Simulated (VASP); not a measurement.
**NaI: transverse stress against strain**

NaI (rock salt, Fm-3m, 34.539 Å³/atom and stress up to 0.10 GPa in the relaxed cell, cube axes along x, y and z) under a strain ε along a cube axis (axis z), the other axes held. PBE in VASP (plane waves, PAW), 480 eV, 8×8×8 Γ-centred mesh, Gaussian smearing 0.05 eV; ions are relaxed, or left where forces stay under 0.02 eV/Å, within the symmetry of each cell. Stress is positive for a compressed cell.

Here s stands for strain and y for stress xx.

| strain (%) | stress xx (GPa) |
|---|---|
| -1.50 | 0.23 |
| -1.00 | 0.18 |
| -0.50 | 0.14 |
| 0.00 | 0.10 |
| 0.50 | 0.06 |
| 1.00 | 0.02 |
| 1.50 | -0.02 |
| 3.00 | ? |

Fit y of the 7 rows that show it with a straight line. Means: s 0, y 0.101. About the means, the sum of products is -0.57500 and the sum of squares of s is 7.0000; the slope is their ratio. Least squares gives y = 0.101 - 0.0821·s. Residuals (row less fit): 0.006, -0.003, -0.002, -0.001, 0.000, 0.001, 0.002; standard error 0.003 (degrees of freedom: 5). The slope gives the elastic constant C12 = 8.2 ± 0.1 GPa (± standard error of the fit, which holds the terms cut off).

Predict the withheld y at s = 3.00 from the fit, and compare with the calculation.

y = 0.101 - 0.0821 × 3.0 = -0.145 GPa. The calculation gives -0.13 GPa, 0.015 GPa above the prediction (4.2 % of the range of y in the table). The row lies outside the fitted rows, so this is an extrapolation. The scatter of the fitted rows lies at the last printed digit.

Spin-orbit coupling is left out, which can shift these values for the heavy elements here. Rows are the converged runs of the series near zero and its far end, less any whose ions stayed unrelaxed beside relaxed ones; series whose fitted rows scatter by over a few per cent of the range, as at a crossing or softening among them, aren't shown in this form. Most that stay on the fit to the last digits aren't either.
